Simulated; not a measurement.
This input is the reference run, AgI in the zinc blende structure (space group F-43m, No. 216), computed with DFT with PBE, PAW potentials and a 420 eV plane-wave cutoff, no SOC:

Input:
```yaml
crystal:
  lattice:
    - [0, 3.3141657377, 3.3141657377]
    - [3.3141657377, 0, 3.3141657377]
    - [3.3141657377, 3.3141657377, 0]
  atoms:
    - { symbol: I, position: [0.75, 0.75, 0.75] }
    - { symbol: Ag, position: [0, 0, 0] }
basis: { ecutwfc: 420, ecutrho_ratio: 4, xc_grid: 2, fft_grid_basis: typed }
kpoints: { mp_grid: { grid: [9, 9, 9] } }
hamiltonian:
  xc: pbe
  dispersion: none
  pseudopotentials: { kind: paw }
scf: { occupations: { method: fermi_dirac, width: 0.05 }, convergence: { dr2_threshold: 0.0000000002 } }
output: { forces: true, stress: true }
checkpoint: { write: state.ck, write_every: 1000 }
```

Q: Write the input for this change: a free-standing slab of 4 layers (8 atoms, 2 a layer) is cut normal to [110], with 15 Å of vacuum and the in-plane cell held at bulk.

A: 
Input:
```yaml
crystal:
  lattice:
    - [4.6869381342, 0, 0]
    - [0, 6.6283314754, 0]
    - [0, 0, 22.0304072013]
  atoms:
    - { symbol: I, position: [0.75, 0.5, 0.3404385553] }
    - { symbol: Ag, position: [0.25, 0.25, 0.3404385553] }
    - { symbol: I, position: [1.25, 1, 0.4468128518] }
    - { symbol: Ag, position: [0.75, 0.75, 0.4468128518] }
    - { symbol: I, position: [1.75, 1.5, 0.5531871482] }
    - { symbol: Ag, position: [1.25, 1.25, 0.5531871482] }
    - { symbol: I, position: [2.25, 2, 0.6595614447] }
    - { symbol: Ag, position: [1.75, 1.75, 0.6595614447] }
basis: { ecutwfc: 420, ecutrho_ratio: 4, xc_grid: 2, fft_grid_basis: typed }
kpoints: { mp_grid: { grid: [7, 5, 1] } }
hamiltonian:
  xc: pbe
  dispersion: none
  pseudopotentials: { kind: paw }
scf: { occupations: { method: fermi_dirac, width: 0.05 }, convergence: { dr2_threshold: 0.0000000008 } }
relax: { f_tol: 0.01, max_steps: 50 }
output: { forces: true, stress: true }
checkpoint: { write: state.ck, write_every: 1000 }
```
This is the input that was run; other choices of cell and start would serve too.

Whether these cells are dynamically stable was not tested.
